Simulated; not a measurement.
Alloy series in Ir

The reference is Ir in the fcc (Cu type) structure (space group Fm-3m, No. 225).

```xyz
1
Lattice="0.0000 1.9152 1.9152 1.9152 0.0000 1.9152 1.9152 1.9152 0.0000" Properties=species:S:1:pos:R:3 pbc="T T T"
Ir     0.0000     0.0000     0.0000
```

The other end (x = 1) is P in the fcc (Cu type) structure (space group Fm-3m, No. 225): 13.97 Å³/atom, gap zero; this end is not the ambient phase of phosphorus.

P replaces a fraction x of Ir; each row is one arrangement (x, atoms in the cell, starting space group or random), fully relaxed.

Method: DFT with PBEsol, PAW potentials and a 420 eV plane-wave cutoff, without spin-orbit coupling.

Notes on the quantities. mixing energy:  energy per atom against the same mix of relaxed fcc Ir and fcc P; since fcc P is not phosphorus's stable form, this is not a formation energy (to 0.01 eV only: unlike meshes or grids).

| case | mixing energy | volume per atom |
|---|---|---|
| base | – | 14.05 Å³ |
| x(P) = 0.333, 3 atoms, P-3m1 | -0.36 eV/atom | 13.49 Å³ |
| x(P) = 0.5, 4 atoms, C2/m | [?] | [?] |
| x(P) = 0.75, 4 atoms, C2/m | -0.59 eV/atom | 14.04 Å³ |
| x(P) = 0.75, 4 atoms, I4/mmm | -0.18 eV/atom | 13.54 Å³ |

Q: What belongs in the blanks?

A: 
- x(P) = 0.5, 4 atoms, C2/m, mixing energy: -0.44 eV/atom
- x(P) = 0.5, 4 atoms, C2/m, volume per atom: 13.48 Å³

These are small ordered cells, not random alloys; other orderings at the same x differ. Each relaxation kept at least the symmetry of its starting cell, and the C2/m cell at x = 0.75 rose to R-3m; stability was not tested. Run without spin polarisation: Ir2P (odd electron count), IrP and IrP3.
